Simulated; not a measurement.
SbTeI (C2/m, No. 12; cell taken from a computed entry) was calculated with PBE (plane waves, PAW).

Numerical settings: plane-wave cutoff 520 eV, 10×10×6 k mesh (along the axes of the cell as run), Fermi–Dirac smearing 0.01 eV, scalar-relativistic PAW data made under PBE.

Cell (relaxed with PBEsol):

```yaml
crystal:
  lattice:
    - [6.88229, -2.10296, 0.08499]
    - [6.88229, 2.10296, 0.08499]
    - [-5.84941, 0.00000, 7.05304]
  atoms:
    - { symbol: Sb, position: [0.13239, 0.13239, 0.74993] }
    - { symbol: Sb, position: [0.86761, 0.86761, 0.25007] }
    - { symbol: Te, position: [0.17478, 0.17478, 0.09666] }
    - { symbol: Te, position: [0.82522, 0.82522, 0.90334] }
    - { symbol: I, position: [0.41976, 0.41976, 0.63380] }
    - { symbol: I, position: [0.58024, 0.58024, 0.36620] }
```

Problem. What does this level give for the band gap, smallest direct gap on the k points sampled and Γ–Γ gap?

Solution. 
band gap: 0.71 eV
smallest direct gap on the k points sampled: 1.08 eV
Γ–Γ gap: 1.86 eV

Note: cell and atoms aren't relaxed at this level (largest force component 0.15 eV/Å, pressure 2.4 GPa); this cell isn't known to be the ambient phase, and symmetry holds it in the calculation.

Spin–orbit coupling is not included; with these elements it can move the gap by several tenths of an eV or more.

The computed numbers hold no vibrational or temperature effects.

Computing time: around 6 core-minutes (rough).

The program is a first-principles code.
